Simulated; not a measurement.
## CsSnI3: response to strain

Consider CsSnI3 in the cubic perovskite structure (space group Pm-3m, No. 221; a = 6.271 Å). Axes: x, y, z lie along the cube axes.

Strains are applied to the cell and any free atomic positions relax; under biaxial strain the out-of-plane vector relaxes too.

Method: PBE (PAW; 420 eV plane waves; no SOC).

```tsv
variant	out-of-plane strain	band gap
base	–	0.45 eV
biaxial strain +0.60 %, plane normal [001], relaxed out of plane	+0.12 %	0.50 eV
biaxial strain +1.20 %, plane normal [001], relaxed out of plane	-0.05 %	0.52 eV
biaxial strain +1.80 %, plane normal [001], relaxed out of plane	-0.22 %	0.54 eV
biaxial strain +2.40 %, plane normal [001], relaxed out of plane	-0.39 %	0.57 eV
biaxial strain +3.00 %, plane normal [001], relaxed out of plane	-0.52 %	0.59 eV
```

With I present, leaving out spin-orbit coupling can change the band edges. Stability against distortions was not tested. Many cubic perovskites are stable only at high temperature; tilts and polar distortions were not tested.
